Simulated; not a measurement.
# Input and output of a self-consistent single point for Al (Fm-3m, 1 atom in the cell) (unnamed code)

Level of theory: PBEsol, PAW files made with PBE (plane waves; the unnamed code).

This input was run:

Unnamed-code input:
```yaml
crystal:
  lattice:
    - [0.000000, 2.031075, 2.031075]
    - [2.031075, 0.000000, 2.031075]
    - [2.031075, 2.031075, 0.000000]
  atoms:
    - { symbol: Al, position: [0.000000, 0.000000, 0.000000] }
basis:
  ecutwfc: 420.0 eV
kpoints:
  mp_grid: { grid: [14, 14, 14] }
hamiltonian:
  xc: pbesol
  pseudopotentials: { paw: { folder: ./paw }, kind: paw }
scf:
  occupations: { method: gaussian, width: 0.1 eV }
output:
  forces: true
  eigenvalues: true
  stress: true
```

Output (repeated stretches shortened):

```
WARN dft: RAYON_NUM_THREADS=1 ignored (pool sized by the plan → 1); use --threads N
Pseudopotentials: kind: paw
Pseudopotential: Al, paw, valence charge 3
Crystal: 1 atoms, lattice volume = 16.757 Å³
Basis set: ecut = 420 eV, 331 PW (Γ), exchange–correlation on 40×40×40 points (8 copies of the dense FFT grid, shifted against one another)
Bands: 6, of which v1, the nominal top of the filled ones, is band 2 counted from 1 (1 counted from 0)
Symmetry: 48 space group operations
Space group: Fm-3m (ITA 225), of the structure as read, at distance tolerance 2.6e-5 Å
k-points: 104 of 2744
PAW frozen core: Al, regenerated for the run's functional, and the local potential with it
Initial density: superposition of atomic densities (chi_scale 0.1, normalization cell)
Initial wavefunctions: pseudopotential atomic-orbital guess
Eigensolver: davidson
Functional: x = pbesol(κ = 0.804, μ = 0.12345679012345678), c = pbesol(β = 0.046)
SCF iter   1: F=—  HF=-524.584463 eV  |F-HF|=—  |Δ(HF+E_count)|=         —  Δρ=2.25e-2  dr2=9.19e-2  ethr=3.10e-3  ⟨swp⟩=4.3  Hψ=5261  notcnv=0
all-band conjugate gradients solve this SCF's bands
preconditioner: auto → none
SCF iter   2: F=—  HF=-524.550084 eV  |F-HF|=—  |Δ(HF+E_count)|=   3.44e-2  Δρ=1.07e-2  dr2=2.05e-2  ethr=3.06e-3  ⟨swp⟩=1.0  Hψ=1456  notcnv=0  defer=1
SCF iter   3: F=—  HF=-524.537101 eV  |F-HF|=—  |Δ(HF+E_count)|=   1.30e-2  Δρ=2.15e-4  dr2=7.81e-6  ethr=6.85e-4  ⟨swp⟩=1.3  Hψ=606  notcnv=0  defer=42
SCF iter   4: F=—  HF=-524.537098 eV  |F-HF|=—  |Δ(HF+E_count)|=   2.69e-6  Δρ=1.97e-5  dr2=6.65e-8  ethr=3.33e-9  ⟨swp⟩=7.4  Hψ=3771  notcnv=0
SCF iter   5: F=-524.537098 eV  HF=-524.537098 eV  |F-HF|=3.21e-11  |Δ(HF+E_count)|=   5.96e-8  Δρ=2.20e-6  dr2=3.15e-10  ethr=2.22e-9  ⟨swp⟩=1.5  Hψ=1621  notcnv=0
SCF 1 converged in 5 iterations: F = -524.537098 eV  dr2 = 3.15e-10
SCF converged after 5 iterations
Stability not checked: this state was not tested for a lower state beside it, because too few of the mixer's solves of this state at the end of the SCF gave a …
Free energy (F): -524.537098 eV
Harris-Foulkes:  -524.537098 eV  (|F-HF|=3.21e-11)
Internal energy: -524.534481 eV  (E = F + TS)
E sigma→0 (E₀):  -524.535790 eV
Entropy (-TS):   -0.002617 eV (-2.617 meV/atom)
Fermi energy:    7.683443 eV
--- Per-component energies (eV) ---
  E_band       = 10.027076
  E_kinetic    = 22.323254
  E_local      = 10.142590  (includes V_loc(G=0)·N_el)
  E_nonlocal   = 9.997178
  E_hartree    = 0.096473
  E_xc         = -37.298567
  E_vxc        = -29.211082  (∫ρ·V_xc dr)
  E_paw        = -456.677969  (= ΣΔE_a)
  E_vpaw       = -3.417817  (= ΣTr[D̂ρ^β])
  E_aug_tail   = -0.000002  (compensation charges beyond the density's cutoff)
  E_ewald      = -73.136577
  E_core_change = 0.019139  (= ΣΔE_core)
  E_smearing   = -0.002617  (= −TS)
  E_closure    = -0.000000  (closes the sum)
  Σ components = -524.537098   (vs F -524.537098, Δ=0.00e0)
--- Forces (eV/Å), atoms counted from 1 ---
  atom   1  Al    -0.00000000    -0.00000000     0.00000000
  max |Σ_I F_I| component: 1.64e-32 eV/Å
--- Stress (GPa, compression-positive) ---
       -2.893921      -0.000000       0.000000
       -0.000000      -2.893921       0.000000
        0.000000       0.000000      -2.893921
  P = ⅓ Tr σ = -2.8939 GPa (-28.939 kbar)
  The stress holds the Pulay correction. Without it, at fixed plane waves, as pw.x and ABINIT print it: P = -2.9221 GPa
--- Band table (eV; the first three rows and the last of 104) ---
  k-point 0: bands = ["-3.2981", "20.1467", "20.1467", "20.1467", "21.5892", "21.5892"]
  k-point 1: bands = ["-3.1610", "18.0518", "19.6940", "19.6940", "22.2487", "22.2487"]
  k-point 2: bands = ["-2.7505", "15.2123", "19.0699", "19.0699", "22.1985", "23.3378"]
  k-point 103: bands = ["6.3474", "7.5227", "7.6164", "9.0948", "21.6318", "23.0227"]
```

The run converged in 5 iterations.

The starting cell has typed, rounded lattice constants, without a prior relaxation at this level. Its lattice was rescaled by up to half a per cent. The unnamed code's pressure includes its estimate of the finite-basis (Pulay) stress.
